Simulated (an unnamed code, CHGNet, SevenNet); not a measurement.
**AlB2-type YSi2: lattice parameter a by level of theory**

The cell is an idealised one with every silicon site filled. Real AlB2-type yttrium silicide is short of silicon, and its a is clearly smaller than in this ideal cell. No measured value is used here.

| level (code) | value (Å) |
|---|---|
| CHGNet 0.3.0 | 4.086 |
| SevenNet-0 | 4.108 |
| SevenNet-l3i5 | 4.105 |
| LDA (unnamed code) | (withheld) |
| PBE-D3(BJ) (unnamed code) | (withheld) |
| r²SCAN+rVV10 (unnamed code) | 4.061 |

Problem. What belongs in the gaps?

Solution. 
- LDA (unnamed code), value (Å): 4.032
- PBE-D3(BJ) (unnamed code), value (Å): 4.053

The crystal itself was run without spin with r²SCAN+rVV10; a magnetic state was not tried in these runs. CHGNet 0.3.0, SevenNet-0, SevenNet-l3i5, LDA, PBE-D3(BJ), r²SCAN+rVV10: the relaxation could not lower the start's symmetry, so the cell can be a saddle point above a distorted one. Cutoffs differ between the levels. The unnamed code's density-functional and Hartree–Fock values are scalar-relativistic unless marked +SOC, with PAW data made under PBE.

Machine-learned potentials (CHGNet 0.3.0, SevenNet-0, SevenNet-l3i5) are trained on DFT data: a solid inside that data is no test of them.
